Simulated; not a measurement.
**Pressure series in VO2**

The parent structure is VO₂ in the rutile structure (space group P4_2/mnm, No. 136; a = 4.5403 Å, c = 2.8303 Å; ferromagnetic).

Cell and atoms are relaxed at each pressure.

Computed with DFT with r2SCAN, PAW potentials and a 500 eV plane-wave cutoff, no spin-orbit coupling.

Notes on the quantities. enthalpy: H = E + PV relative to the base's energy.

```json
[
 {"case": "base", "largest site moment": "0.89 μB", "enthalpy": "–", "density": "4.72 g/cm³"},
 {"case": "pressure −2 GPa", "largest site moment": "0.89 μB", "enthalpy": "-0.12 eV/atom", "density": "4.68 g/cm³"},
 {"case": "pressure −1 GPa", "largest site moment": "0.89 μB", "enthalpy": "-0.06 eV/atom", "density": "4.70 g/cm³"},
 {"case": "pressure 3 GPa", "largest site moment": "0.88 μB", "enthalpy": "+0.18 eV/atom", "density": "[?]"},
 {"case": "pressure 7 GPa", "largest site moment": "0.87 μB", "enthalpy": "+0.42 eV/atom", "density": "4.85 g/cm³"},
 {"case": "pressure 15 GPa", "largest site moment": "0.85 μB", "enthalpy": "+0.89 eV/atom", "density": "4.98 g/cm³"},
 {"case": "pressure 30 GPa", "largest site moment": "0.82 μB", "enthalpy": "+1.73 eV/atom", "density": "5.20 g/cm³"},
 {"case": "pressure 50 GPa", "largest site moment": "0.79 μB", "enthalpy": "+2.81 eV/atom", "density": "5.45 g/cm³"},
 {"case": "pressure 75 GPa", "largest site moment": "0.76 μB", "enthalpy": "+4.09 eV/atom", "density": "5.72 g/cm³"},
 {"case": "pressure 100 GPa", "largest site moment": "0.74 μB", "enthalpy": "+5.32 eV/atom", "density": "5.96 g/cm³"}
]
```

### Question
Some entries are withheld; estimate them.

### Answer

- pressure 3 GPa, density: 4.78 g/cm³

Other magnetic orders, which the real material may have, were not ruled out. Load acts through the strain it causes; cell and atoms are relaxed under it. Stability against distortions was not tested. No other phases were tried under pressure. No Hubbard U is applied, and correlation can decide whether such a compound is a metal.
